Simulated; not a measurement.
```yaml
crystal:
  lattice:
    - [4.07765, 0.00000, 0.00000]
    - [0.00000, 5.75065, 0.00000]
    - [0.00000, 0.00000, 24.96286]
  atoms:
    - { symbol: Ga, position: [0.00000, 0.98843, 0.99898] }
    - { symbol: As, position: [0.50000, 0.22968, 0.00257] }
    - { symbol: Ga, position: [0.50000, 0.48093, 0.08261] }
    - { symbol: As, position: [0.00000, 0.72943, 0.07967] }
    - { symbol: Ga, position: [0.00000, 0.98040, 0.16129] }
    - { symbol: As, position: [0.50000, 0.22983, 0.16345] }
    - { symbol: Ga, position: [0.50000, 0.48053, 0.24459] }
    - { symbol: As, position: [0.00000, 0.72999, 0.24291] }
    - { symbol: Ga, position: [0.00000, 0.98053, 0.32415] }
    - { symbol: As, position: [0.50000, 0.22999, 0.32584] }
    - { symbol: Ga, position: [0.50000, 0.48040, 0.40746] }
    - { symbol: As, position: [0.00000, 0.72983, 0.40529] }
    - { symbol: Ga, position: [0.00000, 0.98093, 0.48613] }
    - { symbol: As, position: [0.50000, 0.22943, 0.48907] }
    - { symbol: Ga, position: [0.50000, 0.48843, 0.56977] }
    - { symbol: As, position: [0.00000, 0.72968, 0.56617] }
    - { symbol: Hg, position: [0.00000, 0.00310, 0.64749] }
    - { symbol: S, position: [0.50000, 0.29348, 0.65178] }
    - { symbol: Hg, position: [0.50000, 0.54363, 0.73892] }
    - { symbol: S, position: [0.00000, 0.81056, 0.74169] }
    - { symbol: Hg, position: [0.00000, 0.04363, 0.82982] }
    - { symbol: S, position: [0.50000, 0.31056, 0.82706] }
    - { symbol: Hg, position: [0.50000, 0.50310, 0.92125] }
    - { symbol: S, position: [0.00000, 0.79348, 0.91696] }
```

Calculation: PBE (plane waves to 420 eV, PAW). No spin–orbit coupling; with elements this heavy it can move edges by tenths of an eV. Its k-point mesh 8×6×2, Fermi–Dirac width 0.01 eV.

**Question.** This cell holds two materials in layers. Name them, and give its gap.

**Answer.** A (110) superlattice of 8 layers of GaAs and 4 of HgS (both in the zinc blende type), in-plane lattice that of Ge; the cell holds Ga8As8Hg4S4 (HgS held in this type, which need not be the stable form); the substrate's cell, relaxed on its own mesh, departs from cubic by 0.3 %.
```
Property                                                                                                                    Value
-----------------------------------------------------------------------  --------------------------------------------------------
strain of bulk GaAs held on this lattice, in plane and along the normal                           +0.37 and +0.09 %, then -0.12 %
strain of bulk HgS held on this lattice, in plane and along the normal                            -3.76 and -4.02 %, then +3.86 %
PBE gap of the superlattice over the mesh and listed points off it       under 0.05 eV, a closing that PBE's small gaps can cause
```
